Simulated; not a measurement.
The reference is FeB₄ (space group Pnnm, No. 58; a = 4.465 Å, b = 5.261 Å, c = 2.989 Å). Axes: x, y, z lie along a, b, c of the conventional cell.

The values are results of Kohn–Sham DFT with the PBEsol functional, run with PAW and 420 eV plane waves, no SOC, not measurements.

One change was made to it. Results:

```csv
quantity,base,after
energy relative to the base (free energy F),0 meV/atom,+194 meV/atom
pressure,0.0 GPa,66.9 GPa
largest internal atomic displacement,–,0.031 Å
```

Problem. Which of these changes matches the shifts?
A) isotropic strain −5.31 %
B) biaxial strain −2.65 %, plane normal [001], out-of-plane cell length relaxed
C) strain tensor (xx, yy, zz, yz, xz, xy) = (+0.65, −2.08, +0.63, +0.03, −0.09, +0.62) %
D) uniaxial strain ε_xx = −2.28 %, other cell strains held at zero

Solution. A, isotropic strain −5.31 %. For comparison, the energy relative to the base in the other runs: uniaxial strain ε_xx = −2.28 % gives +5.1 meV/atom; strain tensor (xx, yy, zz, yz, xz, xy) = (+0.65, −2.08, +0.63, +0.03, −0.09, +0.62) % gives +8.1 meV/atom.

The k-mesh was thinned below the usual density for a cell of low symmetry. For a metal this mesh is rough: anisotropic stresses are uncertain by several tenths of a GPa, and small strain energies follow. Each relaxation kept the symmetry of its starting cell; stability was not tested. The cell may lie outside the range where this phase exists. In one run the seeded moments were lost during the SCF. Run without spin polarisation: FeB4.
